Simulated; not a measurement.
## rock-salt BaO (0 0 1) on zinc-blende GaP (0 0 1) (film strained to the substrate, started from cuts of the bulks and a machine-learned relaxation; metallic at this level, with no gap by band count; slabs Ga6P5 and Ba4O4, which can lie off the formulas)

A periodic stack without vacuum, rock-salt BaO (0 0 1) on zinc-blende GaP (0 0 1) (film strained to the substrate, started from cuts of the bulks and a machine-learned relaxation; metallic at this level, with no gap by band count; slabs Ga6P5 and Ba4O4, which can lie off the formulas): substrate slab Ga6P5, film Ba4O4, surface cells [[1, 0], [1, 1]] and [[1, 0], [1, 1]], film strained by -1.2 and -1.2 %, outermost planes Ga/Ga and BaO/BaO as cut, which need not be the usual terminations and can put a slab off its formula.

The start was prepared with a machine-learned potential, and the result is one local minimum, with the in-plane cell held and forces under 0.04 eV/Å; the film can end far from its bulk form. Here every O has moved off its Ba plane, all to the same side, while the offsets take the band edges of undistorted bulk cells. The field in the substrate also shifts the line-up between its middle and its faces by more than the PBE valence offset, so the offsets are rough and belong to neither interface alone.

Values marked by level come from PBE (plane waves to 420 eV, PAW); HSE06 (plane waves to 420 eV, PAW). Geometries and values that name no level are of the first. No spin–orbit coupling; PBE gaps are too small against experiment. Its k-point mesh 6×6×1, Fermi–Dirac width 0.05 eV. HSE06 ran on meshes of its own (6×6×6, 3×3×3); its edges and gaps are taken over the mesh and over extra points off it, mostly where PBE has its edges.

* **interface area**: 15.2 Å²
* **period**: 27.74 Å
* **heights between the nearest atoms of the two slabs at the two interfaces**: 2.91 and 1.92 Å
* **Ba–Ga contacts across the interfaces within 1.22 times the sum of covalent radii**: 6, mean 3.55 Å
* **Ga–O contacts across the interfaces within 1.22 times the sum of covalent radii**: 1, mean 1.93 Å
* **Ba–P contacts across the interfaces within 1.22 times the sum of covalent radii**: 1, mean 3.62 Å
* **valence offset, film less substrate (PBE, at the middle of a substrate layer that carries a field)**: -0.10 eV
* **valence offset, film less substrate (HSE06 edges on the PBE line-up, at the middle of a substrate layer that carries a field)**: -0.61 eV
* **conduction offset (HSE06 edges on the PBE line-up, at the middle of a substrate layer that carries a field)**: +0.30 eV
* **spin-polarised check at this geometry**: falls back to no moment
* **slope of the mean potential energy in the substrate**: +5.9 MV/cm × e

```
Ba4Ga6O4P5
1.0
    3.89421    -0.00077    -0.01765
    0.00003     3.89269    -0.12050
   -0.12972     0.45464    27.74084
Ga P Ba O
6 5 4 4
Direct
  0.02761   0.93780   0.14005
  0.52107   0.60754   0.04559
  0.04141   0.96819   0.33871
  0.53425   0.45891   0.23952
  0.25020   0.99008   0.53540
  0.55170   0.47901   0.43795
  0.02376   0.43687   0.08757
  0.03732   0.46301   0.28856
  0.53062   0.95424   0.18922
  0.05311   0.48499   0.48852
  0.54484   0.97367   0.38778
  0.00189   0.03470   0.75291
  0.49952   0.49522   0.64047
  0.01596   0.06213   0.96759
  0.50887   0.54841   0.85990
  0.50217   0.53588   0.76914
  0.99551   0.07979   0.66344
  0.51654   0.54074   0.97650
  0.01032   0.05363   0.87677
```
